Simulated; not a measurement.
Start of a relaxation of (CdS)6/(MgSe)6 wurtzite (0001) superlattice on CdS (MgSe held in this type, which need not be the stable form):

```xyz
24
Lattice="4.1963 0.0000 0.0000 -2.0981 3.6341 0.0000 0.0000 0.0000 41.1059" Properties=species:S:1:pos:R:3 pbc="T T T"
Cd     0.0000     2.4227     0.0000
S      0.0000     2.4227     2.5677
Cd     2.0982     1.2114     3.4145
S      2.0982     1.2114     5.9822
Cd     0.0000     2.4227     6.8291
S      0.0000     2.4227     9.3968
Cd     2.0982     1.2114    10.2436
S      2.0982     1.2114    12.8113
Cd     0.0000     2.4227    13.6581
S      0.0000     2.4227    16.2258
Cd     2.0982     1.2114    17.0726
S      2.0982     1.2114    19.6404
Mg     0.0000     2.4227    20.4899
Se     0.0000     2.4227    23.0741
Mg     2.0982     1.2114    23.9263
Se     2.0982     1.2114    26.5105
Mg     0.0000     2.4227    27.3628
Se     0.0000     2.4227    29.9470
Mg     2.0982     1.2114    30.7992
Se     2.0982     1.2114    33.3835
Mg     0.0000     2.4227    34.2357
Se     0.0000     2.4227    36.8199
Mg     2.0982     1.2114    37.6721
Se     2.0982     1.2114    40.2563
```

All values below come from PBE (plane waves to 420 eV, PAW). Spin–orbit coupling is left out. Its k-point mesh 9×9×1, Fermi–Dirac width 0.01 eV.

Held fixed: cell quantities a, b, angles; free forces relaxed under 0.02 eV/Å.

### Question
What does it relax into, and how much energy is released?

### Answer
The energy falls by 0.115 eV, and the end has space group P3m1, which the start had and the run cannot lower.

```xyz
24
Lattice="4.1963 0.0000 0.0000 -2.0981 3.6341 0.0000 0.0000 0.0000 41.3308" Properties=species:S:1:pos:R:3 pbc="T T T"
Cd     0.0000     2.4227     0.1443
S      0.0000     2.4227     2.7065
Cd     2.0981     1.2114     3.5496
S      2.0981     1.2114     6.1215
Cd     0.0000     2.4227     6.9650
S      0.0000     2.4227     9.5372
Cd     2.0981     1.2114    10.3800
S      2.0981     1.2114    12.9521
Cd     0.0000     2.4227    13.7940
S      0.0000     2.4227    16.3661
Cd     2.0981     1.2114    17.2153
S      2.0981     1.2114    19.7845
Mg     0.0000     2.4227    20.4668
Se     0.0000     2.4227    23.0666
Mg     2.0981     1.2114    23.9423
Se     2.0981     1.2114    26.5400
Mg     0.0000     2.4227    27.4171
Se     0.0000     2.4227    30.0145
Mg     2.0981     1.2114    30.8920
Se     2.0981     1.2114    33.4892
Mg     0.0000     2.4227    34.3674
Se     0.0000     2.4227    36.9648
Mg     2.0981     1.2114    37.8397
Se     2.0981     1.2114    40.4422
```
